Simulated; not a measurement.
## By hand: formation energy of the neutral V_N + Zr_Al in AlN (wurtzite, P6₃mc)

Subject: the formation energy of the neutral V_N + Zr_Al in AlN (wurtzite, P6₃mc). Reaction: Zr (hcp) + 64 AlN (wurtzite) → cell A + Al (fcc) + 1/2 N2 (gas).

A: a supercell of 128 sites of AlN (wurtzite, P6₃mc) with one empty N site amid 4 Al sites; Zr on one of those Al sites (3 N at 2.07–2.25 Å); the closest two of these centres are 1.6 Å apart; spin state with PBE: run without spin.

The program with PAW potentials; structures come from PBE relaxations, nuclei static, no net charge. The program runs with its default PAW set. Other levels take these structures. The lattices are those relaxed with PBE, so at other levels the solids can be strained, which adds to the spread. Larger cells are relaxed from a start prepared with the learned potential CHGNet till forces fall under 0.03 eV/Å, which some starts already meet. A dispersion term (D3(BJ), or D4 for r2SCAN) was computed beside these levels and is taken off wherever the name lacks it. The PAW files were made for PBE and serve at the other functionals too. Space groups of crystals are read within 0.01 Å. Mesh and cell size may move defect energies by 0.1 eV or more. The value holds for the reservoirs listed; other chemical potentials shift it. Cell A has symmetry Cm within 0.02 Å and got no random move, so less symmetric positions, which may lie lower, weren't tried.

Total energies of the cells in eV, at zero smearing width. They compare only within one column; the weights balance every element.

```json
[
 {"cell": "A: AlN:V_N + Zr_Al", "atoms": "127", "weight": "+1", "r2SCAN": "-62685.63566", "LDA": "-60133.83368"},
 {"cell": "Al (fcc)", "atoms": "1", "weight": "+1", "r2SCAN": "-540.40590", "LDA": "-512.87146"},
 {"cell": "Zr (hcp)", "atoms": "2", "weight": "−1/2", "r2SCAN": "-8390.04325", "LDA": "-8154.85654"},
 {"cell": "AlN (wurtzite)", "atoms": "128", "weight": "−1", "r2SCAN": "-59422.59832", "LDA": "-56949.40125"},
 {"cell": "N2 (gas)", "atoms": "2", "weight": "+1/2", "r2SCAN": "-769.61785", "LDA": "-747.14618"}
]
```

r2SCAN: (-62685.63566) + (-540.40590) − 1/2 × (-8390.04325) − (-59422.59832) + 1/2 × (-769.61785) = 6.769 eV.

LDA: (-60133.83368) + (-512.87146) − 1/2 × (-8154.85654) − (-56949.40125) + 1/2 × (-747.14618) = 6.551 eV.
